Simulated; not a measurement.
A bare Mo wire along [100], 37 atoms a period, relaxed period 3.120 Å, atoms relaxed at each strain.

```csv
strain,energy (meV a period),axial force (nN)
-0.015,+133.8,-9.35
+0.015,+123.0,+8.22
```

Computed with PBE (plane waves to 420 eV, PAW). Mesh 1×1×20. No spin polarisation, so a magnetic state wasn't tested. It repeats along c; a and b span vacuum. An idealised model, cut from the bulk lattice. Symmetry and one short period hold its shape; lower forms weren't sought. Values not marked SOC lack spin–orbit coupling. Buckling under compression is shut out by symmetry and the short period. Energies are free energies at a Fermi–Dirac width of 0.05 eV, from the unstrained cell.

Largest distance between nuclei across the axis 13.8 Å.

Work out the axial stiffness dF/dε in two ways, and what it means for a modulus.

From the forces: (+8.22 − (-9.35))/0.030 = 586 nN. From the energies: (E₊ + E₋)/(ε² c) = 0.2568 eV/(0.015² × 3.120 Å) = 365.8 eV/Å = 586 nN. The two agree to within 1 %. A modulus needs an area, which is a convention at this size: a disc as wide as the nuclei (13.8 Å) gives 392 GPa, one 2.5 Å wider 281 GPa.
